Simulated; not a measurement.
## What strain tensor (xx, yy, zz, yz, xz, xy) = (+1.41, +1.71, +0.23, +1.15, −2.08, +0.21) % does to B

The reference is a hypothetical dense metallic form of B, not the icosahedral boron found at ambient pressure (space group Cmce, No. 64; a = 2.938 Å, b = 5.324 Å, c = 3.264 Å). Axes: x, y, z lie along a, b, c of the conventional cell.

The change: strain tensor (xx, yy, zz, yz, xz, xy) = (+1.41, +1.71, +0.23, +1.15, −2.08, +0.21) %, atoms relaxed at fixed cell.

Level of theory: PBE, no spin-orbit coupling. Γ-centred 13×13×10 mesh, Fermi–Dirac width 0.05 eV.

| quantity | base | changed | shift |
|---|---|---|---|
| volume per atom | 6.38 Å³ | 6.59 Å³ | +0.21 Å³ |
| energy relative to the base (free energy F) | 0 meV/atom | +21 meV/atom | +21 meV/atom |
| band gap | zero | zero | – |
| largest internal atomic displacement | – | 0.005 Å | – |
| stress (xx, yy, zz, yz, xz, xy; compression positive) (rough) | – | (-8.3, -12.6, -2.3, -5.4, 13.2, -1.0) GPa | – |

Cost of the whole job for the changed cell (relaxation, final SCF and bands): very roughly 40 core-seconds.

For a metal this mesh is rough: anisotropic stresses are uncertain by several tenths of a GPa, and small strain energies follow. No symmetry-breaking start was tried, so stability is untested.
